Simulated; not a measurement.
Seebeck coefficient (μV/K, mean over directions) of n-type AlP (F-43m) against carrier density, the program with PBEsol with spin-orbit coupling, rigid bands. Computed gap 1.43 eV; densities at which minority carriers matter at this gap, or further valleys turn the trend, are left out. Conductivity mass 0.33 mₑ (harmonic mean over directions), N_c = 1.7e19 cm⁻³ at 300 K.

```
electron density  300 K  500 K
----------------  -----  -----
1e16 cm⁻³           [?]   -921
1e17 cm⁻³          -655   -722
1e18 cm⁻³           [?]   -524
3e18 cm⁻³           [?]   -430
1e19 cm⁻³          -263   -328
3e19 cm⁻³          -177   -238
1e20 cm⁻³           -99   -148
3e20 cm⁻³           -52    -86
1e21 cm⁻³           -28    -47
```

Task: Fill in the missing entries.

Result: 
- 1e16 cm⁻³, 300 K: -853
- 1e18 cm⁻³, 300 K: -457
- 3e18 cm⁻³, 300 K: -363

Rigid bands with a gap fixed in temperature, one relaxation time for all states, no polarons or phonon drag, and whether or not such doping can be reached.
